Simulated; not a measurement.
Take SnO in the litharge type structure (space group P4/nmm, No. 129; a = 3.770 Å, c = 4.560 Å; layered, stacked along the Cartesian z axis) as the base.

One thing is altered: a free-standing slab of 2 layers (8 atoms, 4 a layer) is cut normal to the stacking axis, with 15 Å of vacuum and the in-plane cell relaxed.

Levels (PAW): PBEsol-D3(BJ) (420 eV, no SOC); r2SCAN (500 eV, spin-orbit coupling left out).

The geometry is relaxed with PBEsol-D3(BJ).

| Item | Value |
|---|---|
| PBEsol-D3(BJ) gap character | indirect, k = (0.083, 0.083, 0) in the run's primitive reciprocal basis → M |
| PBEsol-D3(BJ) smallest direct gap | 2.05 eV |
| PBEsol-D3(BJ) lowest conduction level above the VBM at special points | M 0.68 eV; Γ 2.01 eV; X 2.11 eV |

With r2SCAN at the same geometry, the gap character goes from indirect, k = (0.083, 0.083, 0) in the run's primitive reciprocal basis → M to indirect, k = (0, 0.083, 0) in the run's primitive reciprocal basis → M; the smallest direct gap grows by 0.376 eV to 2.42 eV; the lowest conduction level above the VBM at special points goes from M 0.68 eV; Γ 2.01 eV; X 2.11 eV to M 0.85 eV; Γ 2.41 eV; X 2.28 eV.

The band edges are read on a 12 × 12 × 1 k-mesh. With r2SCAN the valence top is nearly flat around Γ (Γ lies only 0.01 eV below the VBM), so the VBM's move between neighbouring mesh points is no clear change of character: the gap stays indirect, from near Γ to M.

Single points use the geometry relaxed with PBEsol-D3(BJ). No phonon test of stability was made. All final runs are without spin polarisation.
